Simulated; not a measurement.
Here is the system:

End structure of H on the unreconstructed (001) surface of TiAl3 (top plane 2 Al), one in a 2x2 cell, started at the site 'top Al' and held there sideways by symmetry, so not necessarily the most stable site:

```
CELL_PARAMETERS angstrom
      7.69238     0.00000     0.00000
      0.00000     7.69238     0.00000
      0.00000     0.00000    28.00000
ATOMIC_POSITIONS crystal
  Al 0.25000 0.00000 0.34996
  Al 0.25000 0.50000 0.34996
  Al 0.75000 0.00000 0.34996
  Al 0.75000 0.50000 0.34996
  Al 0.00000 0.25000 0.34996
  Al 0.00000 0.75000 0.34996
  Al 0.50000 0.25000 0.34996
  Al 0.50000 0.75000 0.34996
  Al 0.00000 0.00000 0.42513
  Al 0.00000 0.50000 0.42513
  Al 0.50000 0.00000 0.42513
  Al 0.50000 0.50000 0.42513
  Ti 0.25000 0.25000 0.42282
  Ti 0.25000 0.75000 0.42282
  Ti 0.75000 0.25000 0.42282
  Ti 0.75000 0.75000 0.42282
  Al 0.00016 0.24939 0.50013
  Al 0.00016 0.75061 0.50013
  Al 0.49984 0.24939 0.50013
  Al 0.49984 0.75061 0.50013
  Al 0.25000 0.00000 0.50088
  Al 0.25000 0.50000 0.50014
  Al 0.75000 0.00000 0.50007
  Al 0.75000 0.50000 0.49977
  Al 0.25000 0.25271 0.57700
  Al 0.25000 0.74729 0.57700
  Al 0.75000 0.24971 0.57470
  Al 0.75000 0.75029 0.57470
  Ti 0.00231 0.00000 0.57927
  Ti 0.99875 0.50000 0.57532
  Ti 0.49769 0.00000 0.57927
  Ti 0.50125 0.50000 0.57532
  Al 0.25000 0.00000 0.65515
  Al 0.25000 0.50000 0.65295
  Al 0.75000 0.00000 0.65011
  Al 0.75000 0.50000 0.64828
  Al 0.99742 0.25656 0.64926
  Al 0.99742 0.74344 0.64926
  Al 0.50258 0.25656 0.64926
  Al 0.50258 0.74344 0.64926
  H  0.25000 0.00000 0.71268
```

Model: 41-atom slab, 8.5 Å thick at the start under the adsorbate (thin: gaps and levels are the slab's own), 4x4x1 mesh, Fermi-Dirac 0.1 eV, dipole correction, single point; on the structure that PBE left; no spin, no spin-orbit, no U, no dispersion correction.

A negative energy means that adsorption releases energy.

Problem. What is the computed change of the work function (r2SCAN, at the PBE geometry)?

Solution. 0.32 eV

Problem. Give the adsorption energy against ½ H2(g) at the same level at the level r2SCAN, at the PBE geometry.

Solution. -0.015 eV

Problem. Estimate the work function of the top face that r2SCAN, at the PBE geometry returns for this input.

Solution. 4.60 eV
